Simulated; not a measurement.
NH2 on the 1x1 (111) surface of fcc Ag, one in a 2x2 cell, energies for each (29.8 Å²). Energies are against NH3(g) − ½ H2(g), without zero-point or thermal terms; each row is named by its start.

The numbers are results of PBE (plane waves to 420 eV, PAW), not measurements.

Model: 19-atom slab, 7.1 Å thick at the start under the adsorbate (thin: gaps and levels are the slab's own), 6x6x1 mesh, Fermi-Dirac 0.1 eV, dipole correction, 8 atoms held, the rest relaxed; each run with such symmetry as its start has; spin-polarised, no spin-orbit, no U, no dispersion correction.

A negative adsorption energy means that the adsorbate is more stable on the surface than in its reference. Starts that drift may end in the same place. Heights count from the host atoms within 0.3 Å of the top one.

| starting site | E_ads (eV) | height (Å) | nearest host atom (Å) | bonded to | Δ work function (eV) | lateral drift (Å) | moment (μB) |
|---|---|---|---|---|---|---|---|
| top Ag | 1.16 | 1.73 | Ag 2.21 | Ag | -0.54 | 1.4 | 0.0 |
| hollow Ag-Ag-Ag over Ag at depth 2.4 Å | 1.16 | 1.74 | Ag 2.21 | Ag | -0.53 | 0.3 | 0.0 |
| hollow Ag-Ag-Ag over Ag at depth 4.7 Å | 1.14 | 1.73 | Ag 2.21 | Ag | -0.58 | 0.3 | 0.0 |
| bridge Ag-Ag (span 2.9 Å) | ? | 1.77 | Ag 2.23 | 2 Ag | -0.58 | 0.0 | 0.0 |

Problem. Fill in the missing entries.

Solution. 
- bridge Ag-Ag (span 2.9 Å), E_ads (eV): 0.95
